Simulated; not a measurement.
**GaAs, response to strain**

Take GaAs in the zinc blende structure (space group F-43m, No. 216) as the base.

```
GaAs
1.0
    0.00000     2.82948     2.82948
    2.82948     0.00000     2.82948
    2.82948     2.82948     0.00000
Ga As
1 1
Direct
  0.00000   0.00000   0.00000
  0.25000   0.25000   0.25000
```

Strains are applied to the cell and any free atomic positions relax.

Level of theory: PBEsol/PAW, scalar-relativistic without spin-orbit coupling.

Notes on the quantities. energy relative to the base: free energy F.

```tsv
case	shortest interatomic distance	pressure	energy relative to the base	band gap
base	2.450 Å	0.00 GPa	0 meV/atom	0.42 eV
isotropic strain −3.00 %	2.377 Å	7.83 GPa	+44 meV/atom	1.12 eV
isotropic strain −2.50 %	2.389 Å	6.28 GPa	+30 meV/atom	1.00 eV
isotropic strain −1.00 %	2.426 Å	2.25 GPa	+4.6 meV/atom	0.65 eV
isotropic strain −0.50 %	2.438 Å	1.08 GPa	+1.1 meV/atom	0.53 eV
isotropic strain +1.00 %	2.475 Å	-1.92 GPa	+4.2 meV/atom	0.20 eV
isotropic strain +1.50 %	2.487 Å	-2.76 GPa	+9.3 meV/atom	0.10 eV
isotropic strain +2.00 %	2.499 Å	-3.5 GPa	+16 meV/atom	zero
isotropic strain +2.50 %	2.512 Å	-4.3 GPa	+25 meV/atom	zero
isotropic strain +3.00 %	2.524 Å	-4.9 GPa	+35 meV/atom	zero
```

A case with no gap was solved on a k-mesh chosen for an insulator, which is coarse for it. No phonon test of stability was made. All final runs are without spin polarisation. The zero or small gap of GaAs under isotropic strain +1.00 %, GaAs under isotropic strain +1.50 %, GaAs under isotropic strain +2.00 % and GaAs under isotropic strain +2.50 % can change with the level of theory.
